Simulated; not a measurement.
Worked example: self-consistent single point of the (110) slab of SiC (cut from a parent of space group no. 216; 12 atoms in the cell) in the unnamed code.

Method: LDA (PW92), default PAW files made with PBE (plane waves; the unnamed code).

```
CELL_PARAMETERS angstrom
      4.38180     0.00000     0.00000
      0.00000     3.09840     0.00000
      0.00000     0.00000    21.74599
ATOMIC_POSITIONS crystal
  C  0.25000 0.75000 0.32190
  C  0.75000 0.25000 0.39314
  C  0.25000 0.75000 0.46438
  C  0.75000 0.25000 0.53562
  C  0.25000 0.75000 0.60686
  C  0.75000 0.25000 0.67810
  Si 0.00000 0.75000 0.39314
  Si 0.50000 0.25000 0.32190
  Si 0.00000 0.75000 0.53562
  Si 0.50000 0.25000 0.46438
  Si 0.00000 0.75000 0.67810
  Si 0.50000 0.25000 0.60686
```

Reference input (self-consistent single point, DFT, LDA (PW92), plane waves, default PAW files made with PBE): basis.ecutwfc = 420 eV; kpoints.mp_grid.grid = 5 7 1; hamiltonian.xc = lda; hamiltonian.pseudopotentials = {kind: paw} (the program's default PAW files); scf.occupations.method = fermi_dirac; scf.occupations.width = 0.05 eV. This run's input differs from it in these lines:

Unnamed-code input:
```diff
@@ -19,3 +19,3 @@
 basis:
-  ecutwfc: 420.0 eV
+  ecutwfc: 355.0 eV
 kpoints:
```

The program printed (abridged):

```
SCF iter   1: F=—  HF=-5106.034366 eV  |F-HF|=—  |Δ(HF+E_count)|=         —  Δρ=5.94e-3  dr2=1.81e-1  ethr=1.77e-3  ⟨swp⟩=8.0  Hψ=2641  notcnv=0  defer=24
all-band conjugate gradients solve this SCF's bands
preconditioner: auto → Resta (q_TF=auto, 2.016 Å⁻¹)
SCF iter   2: F=—  HF=-5105.997217 eV  |F-HF|=—  |Δ(HF+E_count)|=   3.71e-2  Δρ=2.69e-3  dr2=1.97e-2  ethr=3.77e-4  ⟨swp⟩=4.2  Hψ=900  notcnv=0  defer=48
   [... lines left out ...]
SCF iter   5: F=—  HF=-5105.994938 eV  |F-HF|=—  |Δ(HF+E_count)|=   2.26e-4  Δρ=8.26e-5  dr2=2.54e-5  ethr=1.94e-6  ⟨swp⟩=2.0  Hψ=670  notcnv=0  defer=48
SCF iter   6: F=—  HF=-5105.995003 eV  |F-HF|=—  |Δ(HF+E_count)|=   6.55e-5  Δρ=3.14e-5  dr2=3.34e-6  ethr=5.30e-8  ⟨swp⟩=2.9  Hψ=936  notcnv=0  defer=48
SCF iter   7: F=—  HF=-5105.995004 eV  |F-HF|=—  |Δ(HF+E_count)|=   1.08e-6  Δρ=7.27e-6  dr2=1.20e-7  ethr=6.96e-9  ⟨swp⟩=2.0  Hψ=626  notcnv=0  defer=48
SCF iter   8: F=-5105.995004 eV  HF=-5105.995004 eV  |F-HF|=3.85e-9  |Δ(HF+E_count)|=   2.38e-7  Δρ=1.26e-6  dr2=5.19e-9  ethr=2.08e-10  ⟨swp⟩=18.4  Hψ=2688  notcnv=0
SCF 1 converged in 8 iterations: F = -5105.995004 eV  dr2 = 5.19e-9
Free energy (F): -5105.995004 eV
Internal energy: -5105.992475 eV  (E = F + TS)
E sigma→0 (E₀):  -5105.993740 eV
Entropy (-TS):   -0.002529 eV (-0.211 meV/atom)
Fermi energy:    1.229295 eV
--- Forces (eV/Å), atoms counted from 1 ---
  atom   1  C      2.00378287     0.00000000    -0.07304570
  atom   2  C      0.86133948    -0.00000000    -0.41467920
  atom   3  C      0.09815900     0.00000000     0.25572406
  atom   4  C      0.09815900    -0.00000000    -0.25572406
  atom   5  C      0.86133948     0.00000000     0.41467920
  atom   6  C      2.00378287     0.00000000     0.07304570
  atom   7  Si     0.30835376    -0.00000000    -0.93432464
  atom   8  Si    -2.95649933     0.00000000     1.97663608
  atom   9  Si    -0.31514082     0.00000000    -0.01657499
   [... lines left out ...]
  atom  12  Si     0.30835376     0.00000000     0.93432464
--- Stress (GPa, compression-positive) ---
       -6.923046      -0.000000       0.000000
       -0.000000      -5.308950      -0.000000
        0.000000      -0.000000      -4.825880
  P = ⅓ Tr σ = -5.6860 GPa (-56.860 kbar)
  The stress holds the Pulay correction. Without it, at fixed plane waves, as pw.x and ABINIT print it: P = -6.5423 GPa
```

The run converged in 8 iterations. Against the reference run the free energy rises by 17.4 meV/atom, the largest force hardly changes (3.554 to 3.556 eV/Å) and the gap on the mesh stays at 0.471 eV.

The starting cell has typed, rounded lattice constants, without a prior relaxation at this level. The slab is cut from that crystal, and its faces are unrelaxed. Its lattice was rescaled by up to half a per cent. Spin polarisation is off, though cut faces can carry moments; a gap of a slab can lie between surface states. Forces in this geometry exceed 1 eV/Å. The cutoff lies below the one recommended for these files.
